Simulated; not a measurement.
```yaml
crystal:
  lattice:
    - [3.06608, 0.00000, 0.00000]
    - [-1.53304, 2.65530, 0.00000]
    - [0.00000, 0.00000, 3.48922]
  atoms:
    - { symbol: Mg, position: [0.00000, 0.00000, 0.00000] }
    - { symbol: B, position: [0.66667, 0.33333, 0.50000] }
    - { symbol: B, position: [0.33333, 0.66667, 0.50000] }
```

All values below come from PBEsol, DFPT electron-phonon coupling, linearised Boltzmann equation (plane waves, PAW, scalar-relativistic). Geometry: relaxed with this functional, without spin-orbit coupling.

Task: Predict λ, the logarithmic mean phonon energy and the superconducting Tc for μ* = 0.13 referred to 67 meV.

Result: λ = 0.58, ħω_log = 61 meV, Tc 27 K from the anisotropic Eliashberg equations. μ* is a chosen number, and Tc is 35 K at 0.08 and 23 K at 0.16.

A metal at this level (no band gap). The phonons are harmonic. Spin-orbit coupling is left out. The self-energy correction of the phonons between q points moved λ by 4 %. The squared frequency of the phonon mode least converged on the k mesh is uncertain by 16 %. Halving the electron mesh (32x32x24) moves the coupling by up to 1 %, Tc by up to 1 %. Smearing 0.20 eV; phonons on a 5x5x4 q mesh, which this run doesn't test.
